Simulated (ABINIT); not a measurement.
# Short convergence ladders for GaAs (R3m, 2 atoms in the cell)

```
CELL_PARAMETERS angstrom
      0.00000     2.83913     2.83913
      2.83913     0.00000     2.83913
      2.83913     2.83913     0.00000
ATOMIC_POSITIONS crystal
  Ga 0.00508 0.00508 0.00508
  As 0.25000 0.25000 0.25000
```

Base method: PBEsol, norm-conserving pseudopotentials (PseudoDojo nc-sr-04 PBEsol standard) (plane waves; ABINIT 10.0.3).

Base settings: pseudos = [Ga.upf, As.upf]; ecut = 42 Ha; ixc = -116133; occopt = 3; tsmear = 0.02 eV; ngkpt = 3 3 3; nshiftk = 1; shiftk = 0 0 0; potentials = PseudoDojo nc-sr-04 PBEsol standard; nband = 19.

The count of work is k-points × plane waves × bands × iterations; it is no time. 

**The cutoff for other potential files**

Level: DFT, PBEsol, plane waves, PAW (JTH v2.0 PBE PAW, sp files where given, files made for PBE).

In this ladder: pseudos = [Ga.GGA_PBE-JTH.xml, As.GGA_PBE-JTH_sp.xml]; nband = 14; potentials = JTH v2.0 PBE PAW, sp files where given; pawxcdev = 0. Moved along: pawecutdg.

The second cell is the first with its lattice scaled by 0.98.

The mesh stays at the base's, so the ladder's end is converged at best in this setting alone.

Only quantities that move along the ladder and can be compared are tabulated; the gap is left out on so coarse a mesh.

```csv
ecut,free energy less the last step's (meV/atom),energy of the compressed cell less the first (meV/atom),pressure (GPa),count of work / last
9 Ha,669.56,86.47,-28.93,0.099
11 Ha,77.96,20.50,-4.29,0.13
14 Ha,8.17,26.27,0.76,0.21
17 Ha,5.03,26.27,0.70,0.28
20 Ha,3.90,26.28,0.75,0.35
24 Ha,2.97,26.29,0.73,0.47
30 Ha,1.21,26.27,0.78,0.65
40 Ha,0.00,26.27,0.75,1.0
```

Coarsest ecut that holds the pressure within 0.2 GPa of the last step, with all finer ones: 14 Ha, at 0.21 of the last step's count of work; the step before is off by 5.0 GPa.

Coarsest ecut that holds the energy of the compressed cell less the first within 0.2 meV/atom of the last step, with all finer ones: 14 Ha, at 0.21 of the last step's count of work; the step before is off by 5.8 meV/atom.

Coarsest ecut that holds the free energy within 2 meV/atom: not settled: the last two steps still differ by 1.2 meV/atom, over half the tolerance, so the ladder does not show it.

At the lowest cutoff the pressure lies 29.7 GPa under the last step's, the usual sign of Pulay stress in an incomplete plane-wave basis.

**The setting fft**

The mesh stays at the base's, so the ladder's end is converged at best in this setting alone.

Only quantities that move along the ladder and can be compared are tabulated; the gap is left out on so coarse a mesh.

| boxcutmin | free energy less the last step's (meV/atom) | pressure (GPa) | largest difference of a force vector from the last step's (eV/Å) |
|---|---|---|---|
| 1.2 | -17.99 | 1.80 | 0.050 |
| 1.5 | 0.02 | 0.61 | 0.000 |
| 1.8 | 0.00 | 0.61 | 0.000 |
| 2.5 | 0.00 | 0.61 | 0.000 |

Coarsest boxcutmin that holds the pressure within 0.5 GPa of the last step, with all finer ones: 1.5; the step before is off by 1.2 GPa.

Coarsest boxcutmin that holds the free energy within 0.5 meV/atom of the last step, with all finer ones: 1.5; the step before is off by 18 meV/atom.

Coarsest boxcutmin that holds the forces within 0.01 eV/Å of the last step, with all finer ones: 1.5; the step before is off by 0.050 eV/Å.

On the base run: the starting cell has typed, rounded lattice constants, without a prior relaxation at this level. Its lattice was rescaled by up to half a per cent. One atom was moved a little off its site on purpose.
